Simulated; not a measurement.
A computed series for Gd: pressure series

Take Gd in the hcp (Mg type) structure (space group P6_3/mmc, No. 194; a = 3.5658 Å, c = 5.6950 Å; ferromagnetic) as the base.

Cell and atoms are relaxed at each pressure.

All numbers come from PBEsol, spin-orbit coupling left out.

Notes on the quantities. enthalpy: H = E + PV relative to the base's energy.

```json
[
 {"case": "base", "volume per atom": "31.35 Å³", "largest site moment": "7.34 μB", "enthalpy": "–"},
 {"case": "pressure −2 GPa", "volume per atom": "33.32 Å³", "largest site moment": "7.36 μB", "enthalpy": "-0.40 eV/atom"},
 {"case": "pressure −1 GPa", "volume per atom": "?", "largest site moment": "7.35 μB", "enthalpy": "-0.20 eV/atom"},
 {"case": "pressure 1.8 GPa", "volume per atom": "?", "largest site moment": "7.31 μB", "enthalpy": "+0.34 eV/atom"},
 {"case": "pressure 60 GPa", "volume per atom": "16.27 Å³", "largest site moment": "?", "enthalpy": "+7.88 eV/atom"}
]
```

Q: What belongs in the blanks?

A: 
- pressure −1 GPa, volume per atom: 32.27 Å³
- pressure 1.8 GPa, volume per atom: 29.91 Å³
- pressure 60 GPa, largest site moment: 6.77 μB

The magnetic state is the one reached from the starting moments; the real material's order can differ, and small cells can't hold many antiferromagnetic ones. The state of the 4f shell was not checked for lower solutions. Load acts through the strain it causes; cell and atoms are relaxed under it. Whether these cells are dynamically stable was not tested. No other phases were tried under pressure.
